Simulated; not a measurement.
SiF₄ (I-43m, No. 217, 5 atoms in the cell), treated with PBE-D3(BJ) (PAW).

From the output:

```
Crystal: 5 atoms, lattice volume = 84.364 Å³
Basis set: ecut = 520 eV, 2243 PW (Γ), exchange–correlation on 72×72×72 points (8 copies of the dense FFT grid, shifted against one another)
Bands: 21, of which v1, the nominal top of the filled ones, is band 16 counted from 1 (15 counted from 0)
Symmetry: 24 space group operations
Space group: I-43m (ITA 217), of the structure as read, at distance tolerance 4.4e-5 Å
k-points: 47 of 1000 (time reversal used)
Functional: x = pbe(κ = 0.804, μ = 0.2195149727645171), c = pbe(β = 0.06672455060314922)
SCF iter   1: F=—  HF=-3874.219896 eV  |F-HF|=—  |Δ(HF+E_count)|=         —  Δρ=1.05e-3  dr2=4.56e-4
SCF iter   2: F=—  HF=-3874.221678 eV  |F-HF|=—  |Δ(HF+E_count)|=   1.78e-3  Δρ=5.70e-4  dr2=8.90e-5
  ...
SCF iter   6: F=—  HF=-3874.221848 eV  |F-HF|=—  |Δ(HF+E_count)|=   2.13e-8  Δρ=2.18e-6  dr2=2.71e-9
SCF iter   7: F=-3874.221848 eV  HF=-3874.221848 eV  |F-HF|=3.37e-11  |Δ(HF+E_count)|=   1.87e-9  Δρ=4.27e-7  dr2=1.76e-10
SCF 1 converged in 7 iterations: F = -3874.221848 eV  dr2 = 1.76e-10
SCF converged after 7 iterations
Free energy (F): -3874.221848 eV
Internal energy: -3874.221848 eV  (E = F + TS)
E sigma→0 (E₀):  -3874.221848 eV
Fermi energy:    0.348202 eV
--- Forces (eV/Å), atoms counted from 1 ---
  atom   1  Si    -0.00000000    -0.00000000    -0.00000000
  atom   2  F      0.00157314     0.00157314     0.00157314
  atom   3  F     -0.00157314    -0.00157314     0.00157314
  atom   4  F     -0.00157314     0.00157314    -0.00157314
  atom   5  F      0.00157314    -0.00157314    -0.00157314
--- Stress (GPa, compression-positive) ---
       -0.016594       0.000000       0.000000
        0.000000      -0.016594       0.000000
        0.000000       0.000000      -0.016594
  P = ⅓ Tr σ = -0.0166 GPa (-0.166 kbar)
```

Question: Write an input file that could have produced this run (the log leaves some choices open).

Answer: One answer among several that fit: 
Input:
```yaml
crystal:
  lattice:
    - [-2.7628997552, 2.7628997552, 2.7628997552]
    - [2.7628997552, -2.7628997552, 2.7628997552]
    - [2.7628997552, 2.7628997552, -2.7628997552]
  atoms:
    - { symbol: Si, position: [0.0, 0.0, 0.0] }
    - { symbol: F, position: [0.6705674445, 0.6705674445, 0.6705674445] }
    - { symbol: F, position: [0.0, 0.0, 0.3294325555] }
    - { symbol: F, position: [0.0, 0.3294325555, 0.0] }
    - { symbol: F, position: [0.3294325555, 0.0, 0.0] }
basis:
  ecutwfc: 520
  ecutrho_ratio: 4
  xc_grid: 2
kpoints:
  mp_grid: { grid: [10, 10, 10] }
  band_path:
    path:
      - [0.0, 0.0, 0.0]
      - [0.045455, -0.045455, 0.045455]
      - [0.090909, -0.090909, 0.090909]
      - [0.136364, -0.136364, 0.136364]
      - [0.181818, -0.181818, 0.181818]
      - [0.227273, -0.227273, 0.227273]
      - [0.272727, -0.272727, 0.272727]
      - [0.318182, -0.318182, 0.318182]
      - [0.363636, -0.363636, 0.363636]
      - [0.409091, -0.409091, 0.409091]
      - [0.454545, -0.454545, 0.454545]
      - [0.5, -0.5, 0.5]
      - [0.428571, -0.428571, 0.5]
      - [0.357143, -0.357143, 0.5]
      - [0.285714, -0.285714, 0.5]
      - [0.214286, -0.214286, 0.5]
      - [0.142857, -0.142857, 0.5]
      - [0.071429, -0.071429, 0.5]
      - [0.0, 0.0, 0.5]
      - [0.0, 0.0, 0.428571]
      - [0.0, 0.0, 0.357143]
      - [0.0, 0.0, 0.285714]
      - [0.0, 0.0, 0.214286]
      - [0.0, 0.0, 0.142857]
      - [0.0, 0.0, 0.071429]
      - [0.027778, 0.027778, 0.027778]
      - [0.055556, 0.055556, 0.055556]
      - [0.083333, 0.083333, 0.083333]
      - [0.111111, 0.111111, 0.111111]
      - [0.138889, 0.138889, 0.138889]
      - [0.166667, 0.166667, 0.166667]
      - [0.194444, 0.194444, 0.194444]
      - [0.222222, 0.222222, 0.222222]
      - [0.25, 0.25, 0.25]
      - [0.277778, 0.166667, 0.277778]
      - [0.305556, 0.083333, 0.305556]
      - [0.333333, 0.0, 0.333333]
      - [0.361111, -0.083333, 0.361111]
      - [0.388889, -0.166667, 0.388889]
      - [0.416667, -0.25, 0.416667]
      - [0.444444, -0.333333, 0.444444]
      - [0.472222, -0.416667, 0.472222]
      - [0.2, 0.2, 0.3]
      - [0.15, 0.15, 0.35]
      - [0.1, 0.1, 0.4]
      - [0.05, 0.05, 0.45]
    npoints: 1
hamiltonian:
  xc: pbe
  dispersion: d3bj
  pseudopotentials: { kind: paw }
scf:
  occupations: { method: fermi_dirac, width: 0.01 }
  convergence: { dr2_threshold: 0.0000000005 }
output:
  forces: true
  stress: true
  eigenvalues: true
  write_bands: true
```

The program is an electronic-structure code.
